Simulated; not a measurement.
A thermal frame of Ag (fcc), cell Ag32, with the crystal as the starting point, held near 10 GPa [in the run: it stayed crystalline; mean temperature 286 K (target 300 K); density 10.69 g/cm³, volume -2 % from the start crystal's], from MD with PBE at 300 K. Level of theory: PBE (plane waves, PAW).

```
Property                                           Value
-----------------  -------------------------------------
plane-wave cutoff                                 420 eV
k-points               2x2x2 mesh shifted by half a step
Fermi-Dirac width                               0.086 eV
spin               not polarised; no spin-orbit coupling
```

A check of the k-sampling: on the last frame of the same run a denser mesh moved the PBE forces by 0.027 eV/Å rms, the static pressure by -1.39 GPa and the free energy by -40 meV/atom.

```
CELL_PARAMETERS angstrom
      8.12379     0.00000     0.00000
      0.00000     8.12379     0.00000
      0.00000     0.00000     8.12379
ATOMIC_POSITIONS crystal
  Ag 0.00935 0.02682 0.01487
  Ag 0.02549 0.27706 0.27298
  Ag 0.25817 0.02615 0.28781
  Ag 0.27386 0.27345 0.02599
  Ag 0.01491 0.00692 0.53729
  Ag 0.02490 0.28045 0.77428
  Ag 0.25138 0.02998 0.77727
  Ag 0.25651 0.27754 0.54308
  Ag 0.01495 0.52532 0.02141
  Ag 0.00011 0.77536 0.28530
  Ag 0.26569 0.52564 0.25478
  Ag 0.26228 0.79868 0.01732
  Ag 0.00600 0.54409 0.53236
  Ag 0.00207 0.77067 0.77344
  Ag 0.26821 0.52145 0.77315
  Ag 0.27322 0.76937 0.52668
  Ag 0.50850 0.02978 0.04235
  Ag 0.51030 0.28649 0.28426
  Ag 0.76962 0.01808 0.27087
  Ag 0.77858 0.27818 0.05035
  Ag 0.52156 0.05614 0.51447
  Ag 0.51386 0.26773 0.78157
  Ag 0.76483 0.04354 0.78145
  Ag 0.77351 0.28443 0.52060
  Ag 0.51655 0.53368 0.02371
  Ag 0.50946 0.76491 0.28002
  Ag 0.75468 0.53512 0.29706
  Ag 0.77200 0.77526 0.04216
  Ag 0.50472 0.52699 0.54175
  Ag 0.50954 0.78759 0.78678
  Ag 0.74942 0.51698 0.78624
  Ag 0.73824 0.78857 0.54369
```

### Question
Give the forces on all atoms (eV/Å).

### Answer

```json
[
 {"atom": "Ag1", "Fx Fy Fz": "0.177 0.006 0.543"},
 {"atom": "Ag2", "Fx Fy Fz": "-0.030 0.055 0.548"},
 {"atom": "Ag3", "Fx Fy Fz": "0.005 -0.095 -0.139"},
 {"atom": "Ag4", "Fx Fy Fz": "-0.336 0.007 0.025"},
 {"atom": "Ag5", "Fx Fy Fz": "-0.287 0.631 -0.453"},
 {"atom": "Ag6", "Fx Fy Fz": "-0.886 0.191 0.255"},
 {"atom": "Ag7", "Fx Fy Fz": "0.709 -0.229 -0.264"},
 {"atom": "Ag8", "Fx Fy Fz": "0.108 0.050 -1.083"},
 {"atom": "Ag9", "Fx Fy Fz": "0.032 0.238 0.090"},
 {"atom": "Ag10", "Fx Fy Fz": "0.847 -0.121 -0.146"},
 {"atom": "Ag11", "Fx Fy Fz": "-0.318 0.319 0.695"},
 {"atom": "Ag12", "Fx Fy Fz": "-0.328 -0.861 0.535"},
 {"atom": "Ag13", "Fx Fy Fz": "0.214 -0.589 -0.166"},
 {"atom": "Ag14", "Fx Fy Fz": "0.106 -0.005 0.516"},
 {"atom": "Ag15", "Fx Fy Fz": "-0.270 0.535 0.686"},
 {"atom": "Ag16", "Fx Fy Fz": "-0.263 0.377 0.026"},
 {"atom": "Ag17", "Fx Fy Fz": "0.496 0.000 -0.156"},
 {"atom": "Ag18", "Fx Fy Fz": "0.051 0.211 -0.413"},
 {"atom": "Ag19", "Fx Fy Fz": "-0.177 0.503 0.593"},
 {"atom": "Ag20", "Fx Fy Fz": "-0.709 0.200 -0.498"},
 {"atom": "Ag21", "Fx Fy Fz": "-0.263 -1.023 0.469"},
 {"atom": "Ag22", "Fx Fy Fz": "0.062 0.163 0.182"},
 {"atom": "Ag23", "Fx Fy Fz": "-0.157 -0.274 0.053"},
 {"atom": "Ag24", "Fx Fy Fz": "0.202 -0.258 0.193"},
 {"atom": "Ag25", "Fx Fy Fz": "-0.064 -0.222 0.147"},
 {"atom": "Ag26", "Fx Fy Fz": "-0.090 0.614 -0.044"},
 {"atom": "Ag27", "Fx Fy Fz": "0.239 -0.225 -0.461"},
 {"atom": "Ag28", "Fx Fy Fz": "-0.470 -0.143 -0.804"},
 {"atom": "Ag29", "Fx Fy Fz": "0.387 -0.243 -0.403"},
 {"atom": "Ag30", "Fx Fy Fz": "0.117 0.170 -0.032"},
 {"atom": "Ag31", "Fx Fy Fz": "0.546 0.165 -0.193"},
 {"atom": "Ag32", "Fx Fy Fz": "0.350 -0.148 -0.301"}
]
```
